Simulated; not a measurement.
WSi2 under a change: Si → P

Consider WSi2 (space group I4/mmm, No. 139; a = 3.229 Å, c = 7.868 Å).

One thing is altered: full substitution Si → P, then cell and atoms are relaxed.

All numbers come from Kohn–Sham DFT with the PBE functional, run with PAW and 420 eV plane waves, no spin-orbit coupling, earlier PAW set. Γ-centred 20×20×20 mesh, Fermi–Dirac width 0.05 eV.

The density goes up by 0.135 g/cm³ to 9.85 g/cm³ and the c/a ratio drops by 0.007 to 2.429. The space group is still I4/mmm (No. 139) and the shortest interatomic distance goes up by 0.014 Å, from 2.603 Å to 2.617 Å. The band gap remains zero.

Final structure:

```yaml
crystal:
  lattice:
    - [-1.62166, 1.62166, 3.93937]
    - [1.62166, -1.62166, 3.93937]
    - [1.62166, 1.62166, -3.93937]
  atoms:
    - { symbol: W, position: [0.00000, 0.00000, 0.00000] }
    - { symbol: P, position: [0.33212, 0.33212, 0.00000] }
    - { symbol: P, position: [0.66788, 0.66788, 0.00000] }
```

Cost of the whole job for the changed cell (relaxation, final SCF and bands): about 2.5 core-minutes (a rough figure).

Whether these cells are dynamically stable was not tested. As relaxed here, WP2 is a hypothetical phase, not in the database extracts checked. The final runs are not spin-polarised. WP2 has a high density of states at the Fermi level and may be magnetic at this level.
